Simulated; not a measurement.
# Effect of uniaxial strain ε_zz = +3.30 % on NbN

The parent structure is NbN in the rock salt structure (space group Fm-3m, No. 225; a = 4.4119 Å; relaxed with 0.1 eV smearing). Axes: x, y, z lie along the cube axes.

The change: the cell is stretched by 3.30 % along z with no lateral relaxation, atoms relaxed at fixed cell.

The values are results of r2SCAN, scalar-relativistic without spin-orbit coupling, not measurements. Settings: 23×23×23 k-points, 0.1 eV Fermi–Dirac smearing.

```tsv
quantity	base	changed	shift
space group	Fm-3m (No. 225)	I4/mmm (No. 139)	–
shortest interatomic distance	2.206 Å	2.206 Å	0.000 Å
energy relative to the base (free energy F)	0 meV/atom	+22 meV/atom	+22 meV/atom
pressure	0.0 GPa	-9.0 GPa	-9.0 GPa
band gap	zero	zero	–
stress (xx, yy, zz, yz, xz, xy; compression positive)	–	(-4.5, -4.5, -18.2, 0.0, 0.0, 0.0) GPa	–
```

No symmetry-breaking start was tried, so stability is untested.
